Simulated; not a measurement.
# LiCl: energy against strain

LiCl (rock salt, Fm-3m, 17.078 Å³/atom at rest, cube axes along x, y and z) under a strain ε along a cube axis (axis z), the other axes held. PBE in a plane-wave DFT program (PAW, default set), 420 eV, 11×11×11 Γ-centred mesh, Fermi-Dirac smearing 0.05 eV; ions are relaxed within the symmetry of each cell.

Here s stands for strain and y for E less E0.

```csv
strain (%),E less E0 (meV/atom)
-1.50,0.66
-1.00,0.29
-0.50,0.07
0.00,0.00
0.50,0.07
1.00,0.26
1.50,0.58
3.00,?
```

Question: Using a parabola, estimate the missing y at s = 3.00 from the other rows, showing the fit.

Answer: Least squares gives y = 0.000 - 0.0214·s + 0.2752·s². Residuals (row less fit): 0.009, -0.007, -0.009, 0.000, 0.012, 0.006, -0.007; standard error 0.010 (degrees of freedom: 4). Twice the quadratic coefficient over the volume, 2 × 0.2752 meV × 10⁴ × 0.1602 / 17.078 Å³, is the elastic constant C11 = 52 ± 0.9 GPa. At the withheld row, y = 0.000 - 0.0214 × 3.0 + 0.2752 × 3.0² = 2.413 meV/atom. The calculation gives 2.17 meV/atom, 0.243 meV/atom below the prediction (11.2 % of the range of y in the table). The row lies outside the fitted rows, so this is an extrapolation. From the scatter of the fitted rows alone, a prediction at this place has a standard error of 0.040 meV/atom, so the miss is 6.1 times that.

One order more, fitted to all 13 runs of the series, follows each within 0.01, so the miss is the next term of a smooth law. Rows are the converged runs of the series near zero and its far end; series whose fitted rows scatter by over a few per cent of the range, as at a crossing or softening among them, aren't shown in this form. Most that stay on the fit to the last digits aren't either.
